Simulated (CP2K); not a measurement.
## Input and output of a self-consistent single point for MoW3Se4S4 (P3m1, 12 atoms in the cell) (CP2K)

Computed with CP2K with LDA (Pade form), GPW, DZVP-MOLOPT-SR-GTH basis, GTH-PADE potentials (GTH_POTENTIALS).

This input was run:

```
&GLOBAL
  PROJECT mow3(ses)4
  RUN_TYPE ENERGY_FORCE
  PRINT_LEVEL LOW
&END GLOBAL
&FORCE_EVAL
  METHOD Quickstep
  STRESS_TENSOR ANALYTICAL
  &DFT
    BASIS_SET_FILE_NAME BASIS_MOLOPT
    POTENTIAL_FILE_NAME GTH_POTENTIALS
    &QS
      METHOD GPW
      EPS_DEFAULT 1E-11
    &END QS
    &MGRID
      CUTOFF 500
      REL_CUTOFF 40
      NGRIDS 5
    &END MGRID
    &SCF
      SCF_GUESS ATOMIC
      EPS_SCF 1E-7
      MAX_SCF 100
      ADDED_MOS 17
      &DIAGONALIZATION
        ALGORITHM STANDARD
      &END DIAGONALIZATION
      &MIXING
        METHOD BROYDEN_MIXING
        ALPHA 0.2
        NBUFFER 8
        BETA 1
      &END MIXING
    &END SCF
    &KPOINTS
      SCHEME MONKHORST-PACK 5 5 1
    &END KPOINTS
    &XC
      &XC_FUNCTIONAL PADE
      &END XC_FUNCTIONAL
    &END XC
    &PRINT
      &MO
        EIGENVALUES T
        OCCUPATION_NUMBERS T
        NDIGITS 8
        FILENAME mo
        &EACH
          QS_SCF 0
        &END EACH
        ADD_LAST NUMERIC
      &END MO
      &MULLIKEN OFF
      &END MULLIKEN
    &END PRINT
  &END DFT
  &SUBSYS
    &CELL
      A 3.25709000 0.00000000 0.00000000
      B -1.62854500 2.82072300 0.00000000
      C 0.00000000 0.00000000 36.94140000
      PERIODIC XYZ
    &END CELL
    &COORD
      Mo       0.00000000     0.00000000     3.46916687
      W        0.00000000     0.00000000    17.35211441
      W       -0.00000163     1.88048294    10.40860886
      W       -0.00000163     1.88048294    24.29155640
      Se       0.00000000     0.00000000    12.11567096
      Se      -0.00000163     1.88048294    15.64357466
      Se      -0.00000163     1.88048294    19.05843767
      Se       0.00000000     0.00000000     8.70006911
      S        0.00000000     0.00000000    25.84124813
      S       -0.00000163     1.88048294     1.92686342
      S       -0.00000163     1.88048294     5.01147032
      S        0.00000000     0.00000000    22.74075643
    &END COORD
    &KIND Mo
      BASIS_SET DZVP-MOLOPT-SR-GTH
      POTENTIAL GTH-PADE-q14
    &END KIND
    &KIND W
      BASIS_SET DZVP-MOLOPT-SR-GTH
      POTENTIAL GTH-PADE-q14
    &END KIND
    &KIND Se
      BASIS_SET DZVP-MOLOPT-SR-GTH
      POTENTIAL GTH-PADE-q6
    &END KIND
    &KIND S
      BASIS_SET DZVP-MOLOPT-SR-GTH
      POTENTIAL GTH-PADE-q6
    &END KIND
  &END SUBSYS
  &PRINT
    &FORCES ON
    &END FORCES
    &STRESS_TENSOR ON
    &END STRESS_TENSOR
  &END PRINT
&END FORCE_EVAL
```

Output, abridged:

```
 GLOBAL| Method name                                                        CP2K
 GLOBAL| Project name                                                 mow3(ses)4
 GLOBAL| Run type                                                   ENERGY_FORCE

 TOTAL NUMBERS AND MAXIMUM NUMBERS

  Total number of            - Atomic kinds:                                   4
                             - Atoms:                                         12
                             - Shell sets:                                    12
                             - Shells:                                        72
                             - Primitive Cartesian functions:                 57
                             - Cartesian basis functions:                    236
                             - Spherical basis functions:                    208

  Maximum angular momentum of- Orbital basis functions:                        3
                             - Local part of the GTH pseudopotential:          2
                             - Non-local part of the GTH pseudopotential:      4

 SCF PARAMETERS         Density guess:                                    ATOMIC
                        max_scf:                                             100
                        max_diis:                                              4
                        eps_scf:                                        1.00E-07
                        eps_diis:                                       1.00E-01
                        eps_eigval:                                     1.00E-05
                        level_shift [a.u.]:                             0.000000
                        added MOs                                        17    0
                        Mixing method:                            BROYDEN_MIXING
                                                charge density mixing in g-space
                        No outer SCF

 Extrapolation method: initial_guess

 Number of electrons:                                                        104
 Number of occupied orbitals:                                                 52
 Number of molecular orbitals:                                                69

 Number of orbital functions:                                                208
 Number of independent orbital functions:                                    208

 SCF WAVEFUNCTION OPTIMIZATION

  Step     Update method      Time    Convergence         Total energy    Change
     1 NoMix/Diag. 0.20E+00      -     2.09091895      -353.5883660411 -3.54E+02
     2 Broy./Diag. 0.20E+00      -     0.10888173      -354.7085807720 -1.12E+00
     3 Broy./Diag. 0.20E+00      -     0.18641213      -353.4453406540  1.26E+00
     4 Broy./Diag. 0.20E+00      -     0.08041275      -352.0572764038  1.39E+00
     5 Broy./Diag. 0.20E+00      -     0.03582427      -352.4678590889 -4.11E-01
     6 Broy./Diag. 0.20E+00      -     0.00892298      -352.1510745527  3.17E-01
     7 Broy./Diag. 0.20E+00      -     0.00931571      -352.2338629954 -8.28E-02
   [... 27 lines left out ...]
    35 Broy./Diag. 0.20E+00      -     0.00000019      -352.2352049513 -1.54E-07
    36 Broy./Diag. 0.20E+00      -     0.00000025      -352.2352048886  6.28E-08
    37 Broy./Diag. 0.20E+00      -     0.00000012      -352.2352041814  7.07E-07
    38 Broy./Diag. 0.20E+00      -     0.00000018      -352.2352041233  5.81E-08
    39 Broy./Diag. 0.20E+00      -     0.00000004      -352.2352044211 -2.98E-07

  *** SCF run converged in    39 steps ***

  Electronic density on regular grids:       -104.0000000000        0.0000000000
  Core density on regular grids:              103.9999999988       -0.0000000012
  Total charge density on r-space grids:       -0.0000000012
  Total charge density g-space grids:          -0.0000000012

  Overlap energy of the core charge distribution:               0.00000002346174
  Self energy of the core charge distribution:               -612.12113514332236
  Core Hamiltonian energy:                                    136.25134486973516
  Hartree energy:                                             171.57403646875682
  Exchange-correlation energy:                                -47.93945063977900

  Total energy:                                              -352.23520442114761

 ENERGY| Total FORCE_EVAL ( QS ) energy [hartree]           -352.235204102898649

 FORCES| Atomic forces [hartree/bohr]
 FORCES|   Atom     x               y               z               |f|
 FORCES|      1 -6.12979886E-07  3.57455975E-07  1.03888730E-03   1.03888755E-03
 FORCES|      2 -5.70010788E-07  3.36508504E-07 -1.09686090E-03   1.09686110E-03
 FORCES|      3  5.30742246E-07 -3.12086502E-07  7.40557364E-05   7.40582959E-05
 FORCES|      4  5.59042077E-07 -3.35741337E-07 -1.68878895E-03   1.68878908E-03
 FORCES|      5 -2.72994835E-07  1.60112311E-07 -1.42134271E-02   1.42134271E-02
 FORCES|      6  2.79088883E-07 -1.64101715E-07  1.45644446E-02   1.45644446E-02
 FORCES|      7  2.80824484E-07 -1.69129074E-07 -1.40662634E-02   1.40662634E-02
 FORCES|      8 -2.71910860E-07  1.58335731E-07  1.49920849E-02   1.49920849E-02
 FORCES|      9 -2.73396787E-07  1.59248833E-07 -1.43635895E-02   1.43635895E-02
 FORCES|     10  2.98225249E-07 -1.74794394E-07  9.34535579E-03   9.34535580E-03
 FORCES|     11  2.97055982E-07 -1.70379999E-07 -7.82245896E-03   7.82245897E-03
 FORCES|     12 -2.71308967E-07  1.70522026E-07  1.31765521E-02   1.31765521E-02
 FORCES| Sum    -2.76232003E-08  1.59503578E-08 -6.00084200E-05
 FORCES| Total atomic force                                       6.00084285E-05

 STRESS| Analytical stress tensor [bar]
 STRESS|                        x                   y                   z
 STRESS|      x       -7.28267716728E+04  -4.39258660705E-02  -1.19626374593E-03
 STRESS|      y       -4.39258660705E-02  -7.28269369386E+04  -7.14991777686E-03
 STRESS|      z       -1.19626374593E-03  -7.14991777686E-03  -5.56645889496E+04
 STRESS| 1/3 Trace                                            -6.71060991870E+04
```

The run converged in 39 iterations.

The starting cell comes from a database of computed structures (which also holds hypothetical and non-ambient phases and stackings), without a prior relaxation at this level. Values carry the incompleteness of an atom-centred basis. The cell holds a slab of four layers with a wide vacuum gap along c, so the average stress of about -7 GPa depends on how much vacuum is included and isn't a bulk pressure. Its negative sign and the forces on the S and Se atoms, which point towards the metal planes, show that the layers would contract at this level.

Cost on one core of a shared machine: roughly 3 min.
